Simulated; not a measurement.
**BGe₂P (model structure, started from the BC2N type, R3m, No. 160, 4 atoms in the cell): properties by level of theory**

```tsv
level (code)	equilibrium lattice constant a (Å)	c axis length (Å)	bulk modulus B0 (GPa)	cohesive energy (eV/atom)	band gap (eV)
LDA	3.556	17.827	(withheld)	5.12	0.00
PBE	3.625	18.181	(withheld)	(withheld)	0.00
PBEsol	(withheld)	17.977	(withheld)	(withheld)	0.00
r²SCAN	(withheld)	17.987	102	4.27	0.00
```

Q: Some entries are withheld; supply them.

A: 
- LDA, bulk modulus B0 (GPa): 105
- PBE, bulk modulus B0 (GPa): 90.3
- PBE, cohesive energy (eV/atom): 4.22
- PBEsol, equilibrium lattice constant a (Å): 3.584
- PBEsol, bulk modulus B0 (GPa): 99.7
- PBEsol, cohesive energy (eV/atom): 4.66
- r²SCAN, equilibrium lattice constant a (Å): 3.598

Computed values are for a static lattice. Spin–orbit coupling is included only where a level's name says +SOC; with heavier elements it mostly lowers gaps and can invert bands. A gap of zero means that the bands touch or overlap; how far they overlap is not shown.  Band gaps are at the PBEsol cell; lattice constants and bulk moduli are from each level's own relaxed cells. Cutoffs differ between the levels. The program's density-functional and Hartree–Fock values are scalar-relativistic unless marked +SOC, with PAW data made under PBE.

Caveats: the bulk modulus is −V dP/dV from two relaxed cells at ±2 % in volume (LDA, PBE, PBEsol, r²SCAN). The program's density-functional and Hartree–Fock values are scalar-relativistic unless marked +SOC, with PAW data made under PBE.

Free atoms are spin-polarised, in the lowest state found; at levels without +SOC their spin–orbit coupling is left out.

The computed numbers hold no vibrational or temperature effects.

A model structure was made by putting elements into a prototype or built by hand; it is no filed structure, need not be a known phase, and can be a saddle point held by its symmetry.
